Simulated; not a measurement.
Results of PBE (PAW) for Cr (model structure, from the diamond type, Fd-3m, No. 227).

Run with plane-wave cutoff 520 eV, 18×18×18 k mesh, Fermi–Dirac smearing 0.05 eV, spin-polarised with parallel moments, scalar-relativistic PAW data made under PBE.

Cell (relaxed at this level):

```cif
data_Cr2
_chemical_formula_sum 'Cr2'
_space_group_name_H-M_alt 'P 1'
_space_group_IT_number 1
_cell_length_a 3.60232
_cell_length_b 3.60232
_cell_length_c 3.60232
_cell_angle_alpha 60.000
_cell_angle_beta 60.000
_cell_angle_gamma 60.000
loop_
_space_group_symop_operation_xyz
  'x, y, z'
loop_
_atom_site_label
_atom_site_type_symbol
_atom_site_fract_x
_atom_site_fract_y
_atom_site_fract_z
_atom_site_occupancy
Cr1 Cr 0.75000 0.75000 0.75000 1
Cr2 Cr 0.50000 0.50000 0.50000 1
```
Starting moments (μB, in the order of the record's atoms Cr Cr): 3.0 3.0.

Question: Estimate the bulk modulus B0 that the calculation returns.

Answer: 
bulk modulus B0: 103 GPa

The run finds no gap.

Note: the starting moments vanished in the run, and other orders were not tried; the bulk modulus is −V dP/dV from two relaxed cells at ±2 % in volume; the cell keeps the symmetry of its start, so it can be a saddle point.

The computed numbers hold no vibrational or temperature effects.

A model structure was made by putting elements into a prototype or built by hand; it is no filed structure, need not be a known phase, and can be a saddle point held by its symmetry.
